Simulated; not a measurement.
InSe monolayer, on its own PBE+D3(BJ) lattice.

```
CELL_PARAMETERS angstrom
      4.02908     0.00000     0.00000
     -2.01454     3.48929     0.00000
      0.00000     0.00000    23.38000
ATOMIC_POSITIONS crystal
  Se 0.66667 0.33333 0.38482
  In 0.33333 0.66667 0.44019
  In 0.33333 0.66667 0.55981
  Se 0.66667 0.33333 0.61518
```

Values marked by level come from PBE+D3(BJ) (plane waves to 420 eV, PAW); PBE+D3(BJ) with spin-orbit coupling (plane waves to 420 eV, PAW). Geometries and values that name no level are of the first. Values not marked SOC have no spin–orbit coupling; PBE gaps are too small against experiment. Its k-point mesh 9×9×1, Fermi–Dirac width 0.01 eV.

All levels ran on one geometry.

| level | mesh | gap (eV) |
|---|---|---|
| PBE | 9×9×1 | 1.62 |
| PBE+SOC | 9×9×1 | 1.59 |

**Question.** The conduction band minimum lies at Γ and the valence band maximum close to Γ. How far does spin–orbit coupling split the highest valence and lowest conduction bands at K, away from these edges?

**Answer.** The top two valence levels by 94 meV, the lowest two conduction levels by 24 meV (PBE+SOC).
